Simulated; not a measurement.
We look at the energy of one form of Nb over another. The value is E(A) − E(B), in meV per atom.

A: Nb (diamond, Fd-3m), 2 atoms in the cell; this is a structure built by hand that this text hasn't matched to a measured one; spin state with PBE: run without spin, k-point mesh 18×18×18 on the run's own vectors.
```
CELL_PARAMETERS angstrom
      0.00000     2.95760     2.95760
      2.95760     0.00000     2.95760
      2.95760     2.95760     0.00000
ATOMIC_POSITIONS crystal
  Nb 0.00000 0.00000 0.00000
  Nb 0.25000 0.25000 0.25000
```

B: Nb (bcc, Im-3m), 1 atom in the cell; spin state with PBE: run without spin, k-point mesh 26×26×26 on the run's own vectors.
```
CELL_PARAMETERS angstrom
     -1.65571     1.65571     1.65571
      1.65571    -1.65571     1.65571
      1.65571     1.65571    -1.65571
ATOMIC_POSITIONS crystal
  Nb 0.00000 0.00000 0.00000
```

Computed with an electronic-structure code (plane waves, PAW), the program's default PAW set, cutoff 420 eV, 500 eV for r2SCAN. The structures are at rest with PBE; other levels are single points on them. Neutral cells; Fermi-Dirac smearing of at most 0.10 eV in the solids, energies taken to zero width. The lattices are those relaxed with PBE, so at other levels the solids can be strained, which adds to the spread. A dispersion term (D3(BJ), or D4 for r2SCAN) was computed beside these levels and is taken off wherever the name lacks it. No zero-point or thermal terms. No phonons were computed, so the higher form may be unstable once its symmetry is let go.

Question: What is the computed value (PBE)?

Answer: 2533 meV/atom for A less B, so Nb (bcc, Im-3m) (B) lies lower.

Question: List the value at the remaining levels and say how far they part.

Answer: 
```csv
Functional,value (meV/atom),less PBE
r2SCAN,2678,145
```

The levels shown span 145 meV/atom, from PBE (2533) to r2SCAN (2678).

The program is a code for electronic structure.
